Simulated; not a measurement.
## Nb, alloy series

Consider Nb in the bcc (W type) structure (space group Im-3m, No. 229).

```
Nb
1.0
   -1.65481     1.65481     1.65481
    1.65481    -1.65481     1.65481
    1.65481     1.65481    -1.65481
Nb
1
Cartesian
  0.00000   0.00000   0.00000
```

The other end (x = 1) is Y in the bcc (W type) structure (space group Im-3m, No. 229; a hypothetical phase, not in the database extracts checked): 33.00 Å³/atom, gap zero; this end may not be an ambient phase.

Y replaces a fraction x of Nb; each row is one arrangement (x, atoms in the cell, starting space group or random), fully relaxed.

Calculations: unnamed code, PBE, PAW, cutoff 420 eV, no spin-orbit coupling.

Notes on the quantities. mixing energy: to 0.01 eV only: unlike meshes or grids; against an end that may be hypothetical.

```tsv
variant	volume per atom	mixing energy
base	18.13 Å³	–
x(Y) = 0.25, 4 atoms, Cmmm	20.74 Å³	+0.22 eV/atom
x(Y) = 0.5, 2 atoms, Cmmm	23.28 Å³	+0.37 eV/atom
x(Y) = 0.5, 4 atoms, Cmme	24.49 Å³	+0.21 eV/atom
x(Y) = 0.667, 3 atoms, P-3m1	25.80 Å³	+0.35 eV/atom
x(Y) = 0.75, 4 atoms, Cmmm	28.09 Å³	+0.16 eV/atom
x(Y) = 0.75, 4 atoms, P2/m	27.65 Å³	+0.20 eV/atom
x(Y) = 0.75, 4 atoms, Immm	27.40 Å³	+0.20 eV/atom
```

These are small ordered cells, not random alloys; other orderings at the same x differ. Whether these cells are dynamically stable was not tested. The final runs are not spin-polarised. An odd electron count without spin: Y2Nb. Y and Y2Nb have a high density of states at the Fermi level and may be magnetic at this level. Under x(Y) = 0.75, 4 atoms, P2/m and x(Y) = 0.75, 4 atoms, Immm the cell changed shape so far that it is another structure.
